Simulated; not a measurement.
Functionals compared on NH2 on the 1x1 (111) surface of ceria (cut with top plane O), one in a 2x2 cell, started at the site 'over O at depth 1.6 Å', in the program (plane waves, PAW). The structure was relaxed with PBE; the other rows are single points on it, each with its references at the same level. Cutoff 420 eV (500 eV for r2SCAN). The points keep PBE's geometry, so the relaxation of a polaron and the settling of charge on one site are left out.

Host crystal: ceria, with a band gap (PBE, scalar-relativistic without spin-orbit coupling).

Slab: 39 atoms, 7.8 Å thick at the start under the adsorbate (thin: gaps and levels are the slab's own); k 3x3x1, smearing 0.01 eV, dipole-corrected; 16 atoms held, the rest relaxed; start symmetry kept, larger cells not searched; spin-polarised, ending with about 1.0 μB a cell; orders that need a larger cell were not tried, no spin-orbit, no U, no dispersion correction. It is one chosen start, not shown to be the lowest state of the adsorbate. These notes are the PBE run's. RPBE: The program's check for a lower electronic state was not made. r2SCAN: The program's check for a lower electronic state was not made. HSE06: The program's check for a lower electronic state was not made. Adsorption energies are against NH3(g) − ½ H2(g). A negative adsorption energy means that the adsorbate is more stable on the surface than in its reference.

```csv
functional,adsorption energy (eV),gap of the slab on its k-mesh (eV),highest filled level below the top vacuum level (eV),magnetic moment of the cell (μB)
PBE,2.50,1.52,5.65,1.00
RPBE,2.51,1.57,5.56,1.00
r2SCAN,2.29,1.93,5.90,1.00
HSE06,[?],[?],[?],1.00
```

Fill in the missing entries.


- HSE06, adsorption energy (eV): 2.55
- HSE06, gap of the slab on its k-mesh (eV): 3.27
- HSE06, highest filled level below the top vacuum level (eV): 6.55

The program is an electronic-structure code.
